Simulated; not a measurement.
SnO, response to strain

Start from SnO (space group P4/nmm, No. 129; layered, stacked along the Cartesian z axis; relaxed with 0.1 eV smearing).

```yaml
crystal:
  lattice:
    - [3.76851, 0.00000, 0.00000]
    - [0.00000, 3.76851, 0.00000]
    - [0.00000, 0.00000, 4.55708]
  atoms:
    - { symbol: Sn, position: [0.50000, 0.00000, 0.74617] }
    - { symbol: Sn, position: [0.00000, 0.50000, 0.25383] }
    - { symbol: O, position: [0.50000, 0.50000, 0.00000] }
    - { symbol: O, position: [0.00000, 0.00000, 0.00000] }
```

Cartesian axes are those of the cell as printed.

Strains are applied to the cell and any free atomic positions relax.

Method: PBEsol-D3(BJ) (PAW; 420 eV plane waves; spin-orbit coupling left out).

Notes on the quantities. energy relative to the base: free energy F; pressure: mean of the normal stresses, compression positive.

| change | energy relative to the base | volume per atom | largest internal atomic displacement | pressure |
|---|---|---|---|---|
| base | 0 meV/atom | 16.18 Å³ | – | 0.0 GPa |
| uniaxial strain ε_xx = −3.00 % | +4.9 meV/atom | 15.69 Å³ | 0.028 Å | 2.3 GPa |
| uniaxial strain ε_xx = −2.40 % | +3.1 meV/atom | 15.79 Å³ | 0.022 Å | 1.8 GPa |
| uniaxial strain ε_xx = −1.80 % | +1.7 meV/atom | 15.89 Å³ | 0.017 Å | 1.3 GPa |
| uniaxial strain ε_xx = −1.20 % | +0.8 meV/atom | 15.99 Å³ | 0.011 Å | 0.9 GPa |
| uniaxial strain ε_xx = −0.60 % | +0.2 meV/atom | 16.08 Å³ | – | 0.4 GPa |

Whether these cells are dynamically stable was not tested. The final runs are not spin-polarised.
